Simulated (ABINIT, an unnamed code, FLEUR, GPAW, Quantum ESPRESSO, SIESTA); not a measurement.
## One structure in several programs: K₂S (Fm-3m, 3 atoms in the cell)

Self-consistent single point.

```
K2S
1.0
    0.00000     3.79850     3.79850
    3.79850     0.00000     3.79850
    3.79850     3.79850     0.00000
K S
2 1
Direct
  0.75000   0.75000   0.75000
  0.25000   0.25000   0.25000
  0.00000   0.00000   0.00000
```

Shared settings, as the unnamed code writes them: kpoints.mp_grid.grid = 2 2 2; scf.occupations.method = fermi_dirac; scf.occupations.width = 0.01 eV. Potentials and cutoffs stand in the table.

| code | model | pressure (GPa) | gap on the mesh (eV) | cutoff |
|---|---|---|---|---|
| FLEUR | PBE, all-electron FLAPW (FLEUR), scalar-relativistic valence | – | 2.177 | Kmax 3.8 1/bohr |
| SIESTA | GGA PBE, numerical atomic orbitals DZP, PseudoDojo PBE standard norm-conserving potentials (rewritten from UPF to PSML) | -1.30 | 1.790 | grid 300 Ry |
| GPAW | PBE, GPAW PAW datasets PBE (gpaw-data 1.0.1) | -0.85 | 2.159 | 600 eV |
| Quantum ESPRESSO | PBE, PSlibrary PAW (PBE) pseudopotentials | -0.93 | 2.158 | 50 Ry |
| unnamed code | PBE, PAW files | -0.82 | 2.157 | default |
| ABINIT | PBE, PAW (JTH v2.0 PBE PAW) | -0.79 | 2.155 | 21 Ha |

A dash marks a value that a program does not give, or that is left out as unsure.

Gaps are read on the mesh.

The spread over the programs that give each value: pressure within 0.51 GPa; gap on the mesh within 0.387 eV.

SIESTA uses small atom-centred bases, whose incompleteness enters pressures, forces and empty levels differently from a plane-wave cutoff. FLEUR treats all electrons, but the usual bases taken here (sphere radii, linearisation, local orbitals, empty states) were not tested for convergence, so the values are no reference for the others. The unnamed code's pressure is given at a fixed set of plane waves, as the other plane-wave codes print theirs. In the gap, SIESTA (by 0.367) lies more than 0.12 eV from the median of the plane-wave programs.

On the base mesh (5 5 5) the same programs gave: the unnamed code pressure -0.87 GPa, gap on the mesh 2.193 eV; Quantum ESPRESSO pressure -0.98 GPa, gap on the mesh 2.194 eV; ABINIT pressure -0.84 GPa, gap on the mesh 2.192 eV; GPAW pressure -0.90 GPa, gap on the mesh 2.194 eV; FLEUR gap on the mesh 2.212 eV; SIESTA pressure -1.35 GPa, gap on the mesh 1.876 eV.

The starting cell comes from a database of computed structures (which also holds hypothetical and non-ambient phases and stackings), without a prior relaxation at this level. Its lattice was rescaled by a random factor within 2.5 % of one.

Left out of this page: CP2K (on another mesh); Elk (not drawn, or without a comparable value).

Keys are those of the unnamed code.
